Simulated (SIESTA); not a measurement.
SIESTA run on Cr3Fe (P1, 4 atoms in the cell): self-consistent single point.

Computed with LDA PW92, numerical atomic orbitals DZP, PseudoDojo LDA standard norm-conserving potentials (rewritten from UPF to PSML) in SIESTA.

The change in words: atoms moved at random. Reference geometry:
```
Cr3Fe
1.0
    0.00000     2.85276     2.85276
    2.85276     0.00000     2.85276
    2.85276     2.85276     0.00000
Cr Fe
3 1
Direct
  0.75000   0.75000   0.75000
  0.25000   0.25000   0.25000
  0.50000   0.50000   0.50000
  0.00000   0.00000   0.00000
```
Moments meant for the start (each program seeds them in its own way; μB, in the order of the atoms Cr Cr Cr Fe): 3.0 3.0 0.0 4.0.

Reference input (self-consistent single point, DFT, LDA PW92, numerical atomic orbitals DZP, PseudoDojo LDA standard norm-conserving potentials (rewritten from UPF to PSML)): XC.functional = LDA; XC.authors = PW92; potentials = PseudoDojo LDA standard; PAO.BasisSize = DZP; PAO.EnergyShift = 0.01 Ry; MeshCutoff = 300 Ry; kgrid.MonkhorstPack = 8 8 8; OccupationFunction = MP; OccupationMPOrder = 0; ElectronicTemperature = 136 meV; Spin = polarized; DM.InitSpin = [1 +3.00, 2 +3.00, 3 +0.00, 4 +4.00]. This run's input differs from it in these lines:

```diff
@@ -18,6 +18,6 @@
 %block AtomicCoordinatesAndAtomicSpecies
-     4.279132500    4.279132500    4.279132500  1
-     1.426377500    1.426377500    1.426377500  1
-     2.852755000    2.852755000    2.852755000  1
-     0.000000000    0.000000000    0.000000000  2
+     4.275911740    4.292477688    4.308889587  1
+     1.451721375    1.394318239    1.441280292  1
+     2.852837730    2.898247884    2.778526315  1
+    -0.022205845   -0.026778811    0.029568806  2
 %endblock AtomicCoordinatesAndAtomicSpecies
```

The program printed (abridged):

```
        iscf     Eharris(eV)        E_KS(eV)     FreeEng(eV)     dDmax    Ef(eV) dHmax(eV)
   scf:    1   -10517.758692   -10624.637229   -10624.668777  0.637408 -0.925655 22.486759
     spin moment: {S} , |S| = {        0.0        0.0    3.22905 }     3.22905
   scf:    2   -10654.953954   -10651.038878   -10651.077681  0.343909 -1.627698 13.677396
     spin moment: {S} , |S| = {        0.0        0.0    3.75887 }     3.75887
   scf:    3   -10661.138701   -10656.498465   -10656.538876  0.135169 -2.224700  9.581457
     spin moment: {S} , |S| = {        0.0        0.0    3.65239 }     3.65239
   [... lines left out ...]
     spin moment: {S} , |S| = {        0.0        0.0    1.99543 }     1.99543
   scf:   56   -10664.557137   -10664.557125   -10664.609217  0.000102 -3.879909  0.000509
     spin moment: {S} , |S| = {        0.0        0.0    1.99521 }     1.99521
   scf:   57   -10664.557140   -10664.557132   -10664.609218  0.000058 -3.879855  0.000359
     spin moment: {S} , |S| = {        0.0        0.0    1.99498 }     1.99498
   scf:   58   -10664.557129   -10664.557131   -10664.609218  0.000007 -3.879849  0.000350
     spin moment: {S} , |S| = {        0.0        0.0    1.99472 }     1.99472
SCF Convergence by DM+H criterion
max |DM_out - DM_in|         :     0.0000066082
max |H_out - H_in|      (eV) :     0.0003504331
SCF cycle converged after 58 iterations

Using DM_out to compute the final energy and forces

siesta: E_KS(eV) =           -10664.5571

siesta: E_KS - E_eggbox =    -10664.5571

siesta: Atomic forces (eV/Ang):
     1    0.112728   -0.149496   -0.219347
     2   -0.110426    0.279402   -0.055126
     3   -0.085105   -0.465721    0.757954
     4    0.109921    0.327890   -0.454080
   Tot    0.027118   -0.007925    0.029401
   Max    0.757954
   Res    0.329252    sqrt( Sum f_i^2 / 3N )
   Max    0.757954    constrained

Stress tensor Voigt[x,y,z,yz,xz,xy] (kbar):      229.43      228.80      225.23        2.04       -3.78       -2.42
(Free)E + p*V (eV/cell)   -10671.2117
   [... lines left out ...]
siesta: FreeEng =    -10664.609218
siesta: Cell volume =         46.432645 Ang**3
siesta:        -227.82028323       -221.26185767  kBar
   [... lines left out ...]

             -0.039  -0.021  -0.039

mulliken: Qtot =       28.003

Mulliken Atomic Populations:
Atom #   charge [q] valence [e]      Sz [e]  Species
     1    -0.194209   14.194209    0.112119  Cr
     2    -0.195575   14.195575    0.118483  Cr
     3     0.010993   13.989007    0.009912  Cr
     4     0.378791   15.621209    1.754205  Fe
 Total    -0.000000                1.994718
```

The run converged in 58 iterations. Against the reference run the free energy rises by 15.5 meV/atom, the pressure goes from -22.42 to -22.78 GPa, the largest force goes from 0.000 to 0.894 eV/Å and the size of the net moment hardly changes (0.51 to 0.50 μB/atom).

The starting cell comes from a database of computed structures (which also holds hypothetical and non-ambient phases and stackings), without a prior relaxation at this level. For this run, on top of that: atoms moved at random. Only a start with parallel moments was run; orders with Cr moments antiparallel to Fe are possible in this cell and could lie lower. Values carry the incompleteness of an atom-centred basis. With a pressure of about -23 GPa the cell is away from its equilibrium volume at this level.

Cost on one core of a shared machine: roughly 5 min.
